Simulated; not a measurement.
## KF: F interstitial (started 2.08 Å from the nearest host atom), symmetric start

The parent structure is a 16-atom supercell of KF in the rock salt structure (space group Fm-3m, No. 225; a = 5.3189 Å) at its relaxed geometry.

The change: one F atom is added in an open site, starting 2.08 Å from the nearest host atom, atoms relaxed at fixed cell.

The values are results of r2SCAN, without spin-orbit coupling, earlier PAW set, not measurements. Γ-centred 4×4×4 mesh, Fermi–Dirac width 0.01 eV.

| quantity | base | changed | shift |
|---|---|---|---|
| pressure | 0.0 GPa | 2.3 GPa | +2.35 GPa |
| final site of the added atom | – | midway between two host F, its nearest neighbours, and off the line joining them; then 4 K at 2.33–2.66 Å | – |

Final structure:

```yaml
crystal:
  lattice:
    - [0.00000, 5.31887, 5.31887]
    - [5.31887, 0.00000, 5.31887]
    - [5.31887, 5.31887, 0.00000]
  atoms:
    - { symbol: K, position: [0.99315, 0.99315, 0.96168] }
    - { symbol: K, position: [0.99315, 0.99315, 0.55202] }
    - { symbol: K, position: [0.01248, 0.48025, 0.00364] }
    - { symbol: K, position: [0.99855, 0.51390, 0.49377] }
    - { symbol: K, position: [0.48025, 0.01248, 0.00364] }
    - { symbol: K, position: [0.51390, 0.99855, 0.49377] }
    - { symbol: K, position: [0.50379, 0.50379, 0.99298] }
    - { symbol: K, position: [0.50379, 0.50379, 0.49944] }
    - { symbol: F, position: [0.25615, 0.25615, 0.26263] }
    - { symbol: F, position: [0.25615, 0.25615, 0.72506] }
    - { symbol: F, position: [0.27619, 0.72917, 0.24732] }
    - { symbol: F, position: [0.26717, 0.73583, 0.74850] }
    - { symbol: F, position: [0.72917, 0.27619, 0.24732] }
    - { symbol: F, position: [0.73583, 0.26717, 0.74850] }
    - { symbol: F, position: [0.75246, 0.75246, 0.23825] }
    - { symbol: F, position: [0.75246, 0.75246, 0.75683] }
    - { symbol: F, position: [0.05869, 0.05869, 0.19131] }
```

Cost of the whole job for the changed cell (relaxation, final SCF and bands): roughly 16 core-minutes.

The cell is small, so the values are those of an ordered compound at a high defect concentration; dilute-limit values will differ. The defect started on the symmetric site and kept its symmetry, so it may sit on a saddle. The defect cell is spin-polarised and ends with 1.0 μB.
